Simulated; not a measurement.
**LaFeAsO, pressure series**

Consider LaFeAsO (space group P4/nmm, No. 129; non-magnetic).

```
LaFeAsO
1.0
    3.96611     0.00000     0.00000
    0.00000     3.96611     0.00000
    0.00000     0.00000     8.47774
La Fe As O
2 2 2 2
Direct
  0.50000   0.00000   0.14688
  0.00000   0.50000   0.85312
  0.00000   0.00000   0.50000
  0.50000   0.50000   0.50000
  0.50000   0.00000   0.63903
  0.00000   0.50000   0.36097
  0.00000   0.00000   0.00000
  0.50000   0.50000   0.00000
```

Cell and atoms are relaxed at each pressure.

Method: DFT with PBEsol, PAW potentials and a 420 eV plane-wave cutoff, no SOC.

Notes on the quantities. enthalpy: H = E + PV relative to the base's energy.

| variant | volume per atom | c/a ratio | enthalpy |
|---|---|---|---|
| base | 16.67 Å³ | 2.138 | – |
| pressure −2 GPa | 17.02 Å³ | 2.153 | -0.21 eV/atom |
| pressure −1 GPa | 16.84 Å³ | 2.145 | -0.10 eV/atom |
| pressure 0.3 GPa | 16.62 Å³ | 2.135 | +0.03 eV/atom |
| pressure 0.7 GPa | ? | ? | +0.07 eV/atom |
| pressure 1.5 GPa | 16.43 Å³ | 2.126 | +0.15 eV/atom |
| pressure 3 GPa | 16.21 Å³ | 2.116 | +0.31 eV/atom |
| pressure 5 GPa | 15.94 Å³ | 2.101 | +0.51 eV/atom |
| pressure 7.5 GPa | 15.63 Å³ | 2.084 | +0.75 eV/atom |
| pressure 10 GPa | 15.35 Å³ | 2.067 | +1.00 eV/atom |

Complete the table.


- pressure 0.7 GPa, volume per atom: 16.56 Å³
- pressure 0.7 GPa, c/a ratio: 2.131

Load acts through the strain it causes; cell and atoms are relaxed under it. Whether these cells are dynamically stable was not tested. Competing high-pressure phases were not computed. Starting moments died away, wholly or in part, for the base; another magnetic solution may exist. No Hubbard U is applied and the magnetic state is the run's own (LaFeAsO not spin-polarised; LaFeAsO non-magnetic); this cell with two Fe atoms can't hold the stripe antiferromagnetic order that LaFeAsO has at low temperature. Leaving out the iron's magnetism makes c and the height of As above the Fe plane too small, so volumes and c/a ratios are affected too. All final runs are without spin polarisation.
